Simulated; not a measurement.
**MoS2: band gap against strain**

MoS2 (2H layered, P6_3/mmc, 16.336 Å³/atom at rest, c along z) under an equal strain ε along all three axes. PBEsol-D3(BJ) in a plane-wave DFT program (PAW, default set), 420 eV, 12×12×3 Γ-centred mesh, Fermi-Dirac smearing 0.05 eV; ions are relaxed within the symmetry of each cell. Gaps are the smallest over the k-mesh and a band path, without spin-orbit coupling; in all rows the valence edge lies at Γ and the conduction edge at about 0.8 Å⁻¹ from Γ.

Here s stands for strain and Eg for gap.

```csv
strain (%),gap (eV)
-3.00,?
-1.80,0.36
-1.20,0.42
-0.60,0.47
0.00,0.52
```

Taking a straight line for Eg over the 4 complete rows: Means: s -0.90000, Eg 0.443. About the means, the sum of products is 0.15900 and the sum of squares of s is 1.8000; the slope is their ratio. Least squares gives Eg = 0.522 + 0.0883·s. Residuals (row less fit): -0.003, 0.004, 0.001, -0.002; standard error 0.004 (degrees of freedom: 2). Over these rows the gap moves by 8.8 ± 0.3 eV per unit strain, or 2.9 eV per unit of ln V.

Q: Estimate the missing Eg (s = -3.00); what did the run itself give?

A: Eg = 0.522 + 0.0883 × (-3.0) = 0.257 eV. The calculation gives 0.22 eV, 0.037 eV below the prediction (12.3 % of the range of Eg once this row is included). The row lies outside the fitted rows, so this is an extrapolation. The fitted rows scatter only by rounding.

Other structures, which can take over under pressure, weren't tried. Rows are the converged runs of the series near zero and its far end; series whose fitted rows scatter by over a few per cent of the range, as at a crossing or softening among them, aren't shown in this form. Most that stay on the fit to the last digits aren't either.
